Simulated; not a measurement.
Start of a relaxation of a bare Cu wire along [111], 13 atoms a period:

```xyz
13
Lattice="15.5000 0.0000 0.0000 0.0000 16.5000 0.0000 0.0000 0.0000 6.2873" Properties=species:S:1:pos:R:3 pbc="T T T"
Cu     5.5271     6.9666     6.2873
Cu     5.5271     9.5334     6.2873
Cu     6.2681     8.2500     2.0958
Cu     7.0090     6.9666     4.1916
Cu     7.0090     9.5334     4.1916
Cu     7.7500     5.6832     6.2873
Cu     7.7500     8.2500     0.0000
Cu     7.7500    10.8168     0.0000
Cu     8.4910     6.9666     2.0958
Cu     8.4910     9.5334     2.0958
Cu     9.2319     8.2500     4.1916
Cu     9.9729     6.9666     0.0000
Cu     9.9729     9.5334     0.0000
```

Calculation: PBE (plane waves to 420 eV, PAW). Mesh 1×1×10. No spin polarisation. Isolated but for its images some 11 Å away. An idealised model, cut from the bulk lattice. Fermi–Dirac width 0.05 eV. Atoms and the period are free.

Problem. What does it relax into, and how much energy is released?

Solution. The free energy falls by 0.649 eV a period.

```xyz
13
Lattice="15.5000 0.0000 0.0000 0.0000 16.5000 0.0000 0.0000 0.0000 5.9242" Properties=species:S:1:pos:R:3 pbc="T T T"
Cu     5.6161     7.0181     5.9241
Cu     5.6161     9.4819     5.9241
Cu     6.2585     8.2500     2.0072
Cu     7.0043     6.9584     3.9169
Cu     7.0043     9.5416     3.9169
Cu     7.7500     5.7861     5.9242
Cu     7.7500     8.2500     0.0000
Cu     7.7500    10.7139     0.0000
Cu     8.4957     6.9584     2.0072
Cu     8.4957     9.5416     2.0072
Cu     9.2415     8.2500     3.9170
Cu     9.8839     7.0181     0.0001
Cu     9.8839     9.4819     0.0001
```
